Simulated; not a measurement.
Defect: Mg vacancy in MgF2 (Pnnm), charge state -2. The step: one Mg atom jumps into the vacancy from a nearby Mg site; the atom moves 2.94 Å along (0.00, 0.00, 0.95) of the unit cell; the moving atom starts with neighbours 2 F at 1.90, 2 F at 2.05, 2 F at 2.08 Å and ends with 2 F at 1.90, 2 F at 2.05, 2 F at 2.08 Å. A PBE band (plane-wave PAW, the Γ point alone, 72 host sites, 75 SCF runs with any check of the saddle's order, static, no finite-size correction) gives a forward barrier of 1.22 eV. The program found a first-order saddle point. The charge state is imposed; whether it is stable for some Fermi level was not computed. Forms of the defect that were not tried may lie lower.

Single points at the band's start and saddle point can refine it. Rough cost of one point, in units of the band's mean SCF on the same machine:

```
Level                                             Cost of one point
------------------------------------------------  -----------------
PBE, a 2×2×2 k-point mesh shifted by half a step            about 6
r2SCAN at 500 eV, the Γ point alone                         about 3
```

Q: Which of these move the barrier by more than 0.1 eV, and how far does each move it?

A: Not one does. PBE, a 2×2×2 k-point mesh shifted by half a step: 0.00 eV; r2SCAN at 500 eV, the Γ point alone: +0.05 eV. Each functional is compared with PBE at the same k-points.

The program is an electronic-structure code.
